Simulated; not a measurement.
## AlN in the rock salt structure (space group Fm-3m, No. 225; a model cell, its experimental status unchecked)

Space group Fm-3m (No. 225); a = 4.0706 Å, b = 4.0706 Å, c = 4.0706 Å, α = 90.00°, β = 90.00°, γ = 90.00°

| atom | site | symmetry | x | y | z |
|---|---|---|---|---|---|
| Al | 4b | m-3m | 0.5000 | 0.5000 | 0.5000 |
| N | 4a | m-3m | 0.0000 | 0.0000 | 0.0000 |
(The calculation used a cell of 2 atoms; values per cell refer to that cell.)

The values are results of PBE (plane waves to 420 eV, PAW, without spin-orbit coupling), not measurements. Γ-centred 14×14×14 mesh, Fermi–Dirac width 0.05 eV.

| Item | Value |
|---|---|
| Volume per atom | 8.43 Å³ |
| Density | 4.04 g/cm³ |
| Band gap | 4.44 eV, indirect, Γ → X |
| Electron mass | 0.58 mₑ along k, 0.33 mₑ across |
| Hole mass (degenerate bands, along [100]) | 0.32, 0.93, 0.93 mₑ |
| Lowest conduction-band minima above the VBM | X along ⟨100⟩ 4.44 eV; Γ 5.38 eV |
| Total energy | -461.958 eV/atom (σ→0; compares only within this code and set-up) |

Effective masses come from finite differences of ±0.01 Å⁻¹. Along k means along the line from Γ to the band edge. No phonon test of stability was made. The base started in Pnma and relaxed to Fm-3m at this level. This is not the structure that AlN has at room temperature and ambient pressure.

The program is a first-principles code.
